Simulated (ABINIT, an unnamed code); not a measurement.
An ABINIT input for a self-consistent single point of BaSrI4 (R-3m, 6 atoms in the cell) (DFT, PBEsol, plane waves, norm-conserving pseudopotentials (PseudoDojo nc-sr-04 PBEsol standard)):

```
# BaSrI4, PseudoDojo nc-sr-04 PBEsol standard
pp_dirpath "./"
pseudos "Ba.upf, Sr.upf, I.upf"
acell 18.8183741748 18.8183741748 18.8183741748
rprim
         0.2947313794    0.1701632412    0.9403073356
        -0.2947313794    0.1701632412    0.9403073356
         0.0000000000   -0.3403264824    0.9403073356
natom 6
ntypat 3
znucl 56 38 53
typat 1 2 3 3 3 3
xred
         0.0000000000    0.0000000000    0.0000000000
         0.5000000000    0.5000000000    0.5000000000
         0.6228030000    0.6228030000    0.6228030000
         0.3771970000    0.3771970000    0.3771970000
         0.8709070000    0.8709070000    0.8709070000
         0.1290930000    0.1290930000    0.1290930000
ecut 952 eV
ixc -116133
occopt 1
nband 28
kptopt 1
ngkpt 3 3 3
nshiftk 1
shiftk 0 0 0
nstep 100
tolvrs 1.0e-12
diemac 9
prtwf 0
prtden 0
enunit 2
```

**Question.** Write the same calculation as an input for the unnamed code.

**Answer.** One input that does it (others would too):

Unnamed-code input:
```yaml
# BaSrI4
crystal:
  lattice:
    - [2.935010, 1.694529, 9.363820]
    - [-2.935010, 1.694529, 9.363820]
    - [0.000000, -3.389058, 9.363820]
  atoms:
    - { symbol: Ba, position: [0.000000, 0.000000, 0.000000] }
    - { symbol: Sr, position: [0.500000, 0.500000, 0.500000] }
    - { symbol: I, position: [0.622803, 0.622803, 0.622803] }
    - { symbol: I, position: [0.377197, 0.377197, 0.377197] }
    - { symbol: I, position: [0.870907, 0.870907, 0.870907] }
    - { symbol: I, position: [0.129093, 0.129093, 0.129093] }
basis:
  ecutwfc: 420.0 eV
kpoints:
  mp_grid: { grid: [3, 3, 3] }
hamiltonian:
  xc: pbesol
  pseudopotentials: { paw: { folder: ./paw }, kind: paw }
scf:
  occupations: { method: fixed }
output:
  forces: true
  eigenvalues: true
  stress: true
```

Basis, cutoffs, solver keys and any potentials are the target program's own. This input uses DFT, PBEsol, plane waves, PAW files made with PBE.

The starting cell comes from a database of computed structures (which also holds hypothetical and non-ambient phases and stackings), without a prior relaxation at this level.
